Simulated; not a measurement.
Bond-angle distributions (per cent of the angles at each element, bins of 10°) of a relaxed model of amorphous Hf$_{18}$O$_{39}$Sc$_{2}$ at 8.55 g/cm³. Method: PBE, scalar-relativistic without spin-orbit coupling (plane waves to 420 eV, PAW).

It comes from a melt-quench run on a machine-learned potential (CHGNet), relaxed afterwards by DFT. O atoms were pushed apart under 1.9 Å during the dynamics, to hinder bonds among them. The hot cell was widened where its pressure passed 15 GPa and brought back towards the set density. It is the lowest in DFT energy of 2 quenches. It is a model cell: composition and starting density were chosen by hand, and all elements were melted together. No dispersion term was used. Its density started from a set value of 8.55 and ended at 8.55 g/cm³. The quench (nominally 450 K/ps over its main leg) was far faster than any real one, so the model tends to hold more defects than a real film. One small periodic cell is one sample of the glass; other quenches scatter about these values. The volume was held where the preparation left it and the shape relaxed, at a PBE pressure of 2.6 GPa. Stress components on the final sampling reach 2.6 GPa.

Cut-offs for bonds: Hf-Hf 3.34 Å, Hf-O 2.70 Å, Hf-Sc 3.38 Å, O-O 1.58 Å, O-Sc 2.60 Å, Sc-Sc 3.41 Å. Two cations that share two anions don't count as bonded, nor two that share one unless they lie closer than Hf-Hf 3.25 Å, Hf-Sc 3.28 Å, Sc-Sc 3.32 Å.

| angle (°) | at Hf | at O | at Sc |
|---|---|---|---|
| 50-60 | 0 | 0 | 0 |
| 60-70 | 5 | 0 | 6 |
| 70-80 | 22 | 0 | 28 |
| 80-90 | 18 | 4 | 22 |
| 90-100 | 13 | 22 | 6 |
| 100-110 | 8 | 27 | 0 |
| 110-120 | 3 | 11 | 6 |
| 120-130 | 5 | 14 | 6 |
| 130-140 | 10 | 11 | 14 |
| 140-150 | 10 | 7 | 11 |
| 150-160 | 4 | 4 | 3 |
| 160-170 | 1 | 1 | 0 |
| 170-180 | 0 | 0 | 0 |

They go with these counts of neighbours within the cut-offs, cation contacts included: Hf mean 6.1, most often 6; O mean 3.2, most often 3; Sc mean 6.5 (two atoms, one with 6 and one with 7).
